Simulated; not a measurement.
Band offsets of ZnO less AlN at a (10-10) junction, both in the wurtzite type on the lattice of AlN strained by +3 %, plain interfaces, from a 4/4 superlattice relaxed at PBE. Every level ran on that geometry; hybrids on coarser meshes.

Values marked by level come from PBE (plane waves to 420 eV, PAW); r2SCAN (plane waves to 500 eV, PAW); HSE06 (plane waves to 420 eV, PAW); HSE06 with spin-orbit coupling (plane waves to 420 eV, PAW). Geometries and values that name no level are of the first. Values not marked SOC have no spin–orbit coupling; PBE gaps are too small against experiment. Its k-point mesh 7×5×1, Fermi–Dirac width 0.01 eV. HSE06 ran on meshes of its own (6×4×4, 5×3×1, 5×3×3); its edges and gaps are taken over the mesh and over extra points off it, mostly where PBE has its edges.

```json
[
 {"level": "PBE", "valence offset (eV)": "-0.10", "conduction offset (eV)": "-2.97", "alignment": "type II"},
 {"level": "r2SCAN", "valence offset (eV)": "-0.16", "conduction offset (eV)": "-3.22", "alignment": "type II"},
 {"level": "HSE06 edges, PBE line-up", "valence offset (eV)": "?", "conduction offset (eV)": "?", "alignment": "?"},
 {"level": "HSE06", "valence offset (eV)": "?", "conduction offset (eV)": "?", "alignment": "–"},
 {"level": "HSE06+SOC", "valence offset (eV)": "?", "conduction offset (eV)": "?", "alignment": "?"}
]
```

Task: Fill in the missing entries.

Result: 
- HSE06 edges, PBE line-up, valence offset (eV): -0.45
- HSE06 edges, PBE line-up, conduction offset (eV): -2.95
- HSE06 edges, PBE line-up, alignment: type II
- HSE06, valence offset (eV): -0.56
- HSE06, conduction offset (eV): -3.06
- HSE06+SOC, valence offset (eV): -0.56
- HSE06+SOC, conduction offset (eV): -3.06
- HSE06+SOC, alignment: type II

Against the last row, PBE's valence offset differs by +0.46 eV and its conduction offset by +0.09 eV (PBE less that row).
